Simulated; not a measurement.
One structure in several materials: armchair ribbon, bare edges, edge moments started opposed

Method: PBE (plane waves to 420 eV, PAW).

Model cells with vacuum, each cut from its own PBE crystal and relaxed in the symmetry of the start. Spin was allowed only where a name says so. The ribbons are 0.64 to 0.66 nm wide. In all four the starting edge moments vanished, so the gaps are those of non-magnetic states, not of antiferromagnetic edges.

No spin-orbit coupling.

```csv
material,gap (eV)
"MoSe2 (2H monolayer), spin-polarised, net moment 0.0 μB",0.18
"MoS2 (2H monolayer), spin-polarised, net moment 0.0 μB",___
"WSe2 (2H monolayer), spin-polarised, net moment 0.0 μB",0.12
"WS2 (2H monolayer), spin-polarised, net moment 0.0 μB",___
```

Question: Some entries are withheld; supply them.

Answer: 
- MoS2 (2H monolayer), spin-polarised, net moment 0.0 μB, gap (eV): 0.52
- WS2 (2H monolayer), spin-polarised, net moment 0.0 μB, gap (eV): 0.47
